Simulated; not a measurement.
GeH3 on the (111) surface of silicon (2x2 Si adatom at T4; a constructed slab, bottom: 4 H on 4 bottom sites), one in a cell of 52 Å², energies for each. Energies are against GeH4(g) − ½ H2(g), without zero-point or thermal terms; each row is named by its start (#2, #3: further inequivalent places of a kind).

All values below come from PBE (plane waves to 420 eV, PAW).

Model: 41-atom slab, 12.9 Å thick at the start with caps and adatoms under the adsorbate (thin: gaps and levels are the slab's own), 3x3x1 mesh, Fermi-Dirac 0.01 eV, dipole correction, 20 atoms held, the rest relaxed; each run with such symmetry as its start has; spin-polarised, no spin-orbit, no U, no dispersion correction.

A negative adsorption energy means that the adsorbate is more stable on the surface than in its reference. Starts that drift may end in the same place. Heights count from the host atoms within 0.3 Å of the top one. Moments of ungapped slabs depend on the mesh.

```json
[
 {"starting site": "top Si", "E_ads (eV)": "?", "height (Å)": "2.42", "nearest host atom (Å)": "Si 2.42", "bonded to": "Si", "change of the vacuum step (eV)": "-0.29", "lateral drift (Å)": "0.0", "moment (μB)": "1.0"},
 {"starting site": "top Si #2", "E_ads (eV)": "-0.99", "height (Å)": "1.07", "nearest host atom (Å)": "Si 2.40", "bonded to": "Si", "change of the vacuum step (eV)": "-0.09", "lateral drift (Å)": "0.0", "moment (μB)": "1.0"},
 {"starting site": "over Si at depth 1.3 Å (the adsorbate broke or entered a bond of the host)", "E_ads (eV)": "-0.71", "height (Å)": "0.87", "nearest host atom (Å)": "Si 2.41", "bonded to": "Si", "change of the vacuum step (eV)": "-0.11", "lateral drift (Å)": "0.1", "moment (μB)": "0.8"},
 {"starting site": "bridge Si-Si (span 4.5 Å) (the adsorbate came apart)", "E_ads (eV)": "-1.68", "height (Å)": "0.60", "nearest host atom (Å)": "Si 2.41", "bonded to": "2 Si", "change of the vacuum step (eV)": "-0.33", "lateral drift (Å)": "1.5", "moment (μB)": "1.0"}
]
```

Question: What belongs in the gaps?

Answer: 
- top Si, E_ads (eV): -0.64
